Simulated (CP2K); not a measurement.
Band structure of CsGeBr3 (P1, 5 atoms in the cell).

```
CELL_PARAMETERS angstrom
      5.53333     0.00000     0.00000
      0.00000     5.53333     0.00000
      0.00000     0.00000     5.53333
ATOMIC_POSITIONS crystal
  Cs 0.00177 0.00335 0.99887
  Ge 0.50376 0.48010 0.51087
  Br 0.51306 0.52148 0.99795
  Br 0.00450 0.51031 0.49196
  Br 0.47691 0.98476 0.50035
```

Method of the run: PBEsol, GPW, DZVP-MOLOPT-SR-GTH basis, GTH-PBE potentials (GTH_POTENTIALS) in CP2K 2026.2.

Settings: CUTOFF = 500 Ry; REL_CUTOFF = 50 Ry; SMEAR/METHOD = FERMI_DIRAC; ELECTRONIC_TEMPERATURE = 116.05 K; KPOINTS/SCHEME = MONKHORST-PACK 3 3 3; XC_FUNCTIONAL = PBE:PBESOL; Cs/BASIS_SET = DZVP-MOLOPT-SR-GTH; Cs/POTENTIAL = GTH-PBE-q9; Ge/BASIS_SET = DZVP-MOLOPT-SR-GTH; Ge/POTENTIAL = GTH-PBE-q4; Br/BASIS_SET = DZVP-MOLOPT-SR-GTH; Br/POTENTIAL = GTH-PBE-q7; METHOD = GPW; EPS_DEFAULT = 1e-10.

The starting cell comes from a database of computed structures (which also holds hypothetical and non-ambient phases and stackings), without a prior relaxation at this level. Its atoms were displaced at random from the sites of space group no. 221. Values carry the incompleteness of an atom-centred basis. The potentials were made for another functional than the one used.

**Question.** Predict the gap along the standard path and the places of the band edges.

**Answer.** The gap along the path is 0.88 eV, from R to a point between R and X|M; the smallest direct gap on it is 0.89 eV.

Levels in eV from the top of the valence band on the SCF mesh, bands 14 to 18:
```csv
point,14,15,16,17,18
Γ,-0.93,-0.70,-0.70,-0.69,4.61
X,-1.03,-0.92,-0.90,-0.21,3.12
M,-1.29,-1.25,-0.29,0.68,2.71
R,-0.31,-0.29,-0.27,1.33,2.22
```

Higher empty bands are left out: an atom-centred basis made for the valence describes them poorly.
